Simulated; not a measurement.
The parent structure is ZrN in the rock salt structure (space group Fm-3m, No. 225; a = 4.552 Å).

Now apply this change: C takes the place of N on all its sites, then cell and atoms are relaxed.

Levels (PAW): PBEsol (420 eV, without spin-orbit coupling); r2SCAN (500 eV, spin-orbit coupling left out).

The geometry is relaxed with PBEsol.

| Property | Result |
|---|---|
| PBEsol pressure | 0.0 GPa |

Question: What does r2SCAN give at this geometry for the pressure?

Answer: The pressure goes from zero to 6.6 GPa.

Single points use the geometry relaxed with PBEsol. Their cutoffs differ, which shifts pressures a little. Whether these cells are dynamically stable was not tested. The final runs are not spin-polarised. An odd electron count without spin: ZrN.
